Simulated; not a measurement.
# Effect of strain tensor (xx, yy, zz, yz, xz, xy) = (−1.34, −1.48, +2.19, −0.43, −2.10, +1.98) % on InAs

Base system: InAs in the zinc blende structure (space group F-43m, No. 216; a = 6.1867 Å). Axes: x, y, z lie along the cube axes.

The change: strain tensor (xx, yy, zz, yz, xz, xy) = (−1.34, −1.48, +2.19, −0.43, −2.10, +1.98) %; the atoms relax in the strained cell.

Computed with PBE (plane waves to 420 eV, PAW, without spin-orbit coupling). Settings: 9×9×9 k-points, 0.05 eV Fermi–Dirac smearing.

Volume per atom: 29.38 Å³ (base 29.60 Å³)
Space group: P1 (No. 1) (base F-43m (No. 216))
Energy relative to the base (free energy F): +14 meV/atom
Pressure (mean of the normal stresses, compression positive): 0.4 GPa (base 0.0 GPa)
Band gap: zero (base zero)
Valley order (the lowest conduction-band minima on the path, energy above the VBM, named in the base's zone): Γ 0.04 eV; L along [1-11] 0.37 eV; L along [111] 0.57 eV; L along [1-1-1] 0.63 eV
Largest internal atomic displacement: 0.028 Å
Stress (xx, yy, zz, yz, xz, xy; compression positive): (0.8, 0.8, -0.5, 0.3, 1.4, -1.4) GPa (rough)

Cost of the whole job for the changed cell (relaxation, final SCF and bands): about 3 core-minutes (a rough figure).

Without a gap, meshes like the base's 9×9×9 leave anisotropic stresses uncertain by several tenths of a GPa, and small strain energies with them. Stability against distortions was not tested. All final runs are without spin polarisation. Gaps under 0.05 eV, about the width of the smearing, are given as zero. A zero or small gap of InAs can be the functional's error rather than a property of the material.

The program is a quantum-chemistry and plane-wave code.
